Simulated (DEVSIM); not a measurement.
Structure: Co/Ta2O5/p-Si capacitor, at 250 K.

Layer 1 from the left is Ta2O5, thickness (nm) 2.30. Layer 2 from the left is Si, thickness (nm) 6500, Na (cm⁻³) 7.7e15.

Metal gate on the left, work function 5 eV. Fixed charge at the semiconductor interface 0 cm⁻² (in units of +e); interface traps 4.5e12 cm⁻² eV⁻¹, uniform in energy, neutral level at 0.5 of the gap above the valence band.

The device is made up for the run: typed textbook-type constants, with dimensions and the other settings drawn at random. Values at 300 K; Nc and Nv go as T^1.5, mobilities as T to minus their exponent, the gap by Varshni's rule with the affinity fixed.

Ta2O5: gap (eV) 4.4, affinity (eV) 3.3, permittivity 24. Si: gap (eV) 1.124, affinity (eV) 4.05, permittivity 11.7, Nc (cm⁻³) 2.86e19, Nv (cm⁻³) 3.1e19, Varshni α (eV/K) 0.000473, Varshni β (K) 636.

Simulated with DEVSIM: 1D Poisson equation in equilibrium, Boltzmann statistics, complete ionisation; no quantum confinement or tunnelling. Metal contacts follow the ideal Schottky-Mott rule: no Fermi-level pinning, no interface dipoles.

Problem. What does the simulation give for the minimum of the low-frequency capacitance, the threshold voltage (band bending 2φF)?

Solution. minimum of the low-frequency capacitance 0.695 μF/cm²; threshold voltage (band bending 2φF) 0.81 V.
